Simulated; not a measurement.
Computed with PBE (plane waves to 420 eV, PAW).

Host crystal: WC-type MoN, a metal or without a clear band gap (PBE).

Electrostatic potential energy of an electron, averaged over planes parallel to the surface, in eV from the Fermi level, for O on the 1x1 (0001) surface of WC-type MoN (cut with top plane Mo), one in a 1x1 cell, started at the site 'hollow Mo-Mo-Mo':

```csv
z (Å),V (eV)
5.54,4.88
5.83,4.88
6.12,4.88
6.42,4.87
6.71,4.84
7.00,4.80
7.29,4.71
7.58,4.53
7.88,4.18
8.17,3.49
8.46,2.15
8.75,-0.49
9.04,-6.43
9.33,-15.27
9.62,-22.01
9.92,-22.73
10.21,-17.33
10.50,-10.19
10.79,-8.82
11.08,-10.53
11.38,-9.48
11.67,-7.80
11.96,-12.55
12.25,-20.50
12.54,-24.45
12.83,-21.99
13.12,-14.63
13.42,-8.71
13.71,-9.46
14.00,-10.64
14.29,-8.57
14.58,-7.79
14.88,-14.23
15.17,-21.80
15.46,-24.53
15.75,-20.84
16.04,-13.24
16.33,-9.38
16.62,-10.36
16.92,-9.61
17.21,-6.64
17.50,-8.25
17.79,-16.34
18.08,-23.09
18.38,-23.90
18.67,-18.36
18.96,-12.22
19.25,-9.04
19.54,-6.42
19.83,-1.38
20.12,4.13
20.42,5.85
20.71,6.37
21.00,6.53
21.29,6.59
21.58,6.61
21.88,6.62
22.17,6.62
22.46,6.62
22.75,6.62
23.04,6.62
23.33,6.62
23.62,6.62
23.92,6.62
```

Model: 8-atom slab, 8.4 Å thick at the start under the adsorbate (thin: gaps and levels are the slab's own), 12x12x1 mesh, Fermi-Dirac 0.1 eV, dipole correction, 3 atoms held, the rest relaxed; symmetry of the start imposed; no spin, no spin-orbit, no U, no dispersion correction. At the end it is bonded to 3 Mo. In PBE this state lies 0.07 eV over the lowest of the starts that converged ('over N at depth 1.4 Å').

### Question
The surface cell has an area of 7.14 Å². What dipole along the normal does the step between the two vacuum levels imply?

### Answer
the top vacuum level lies 1.74 eV above the bottom one; p = −ε₀ A ΔV (ε₀ = 0.005526 e/(V·Å)) gives -0.07 e·Å a cell.
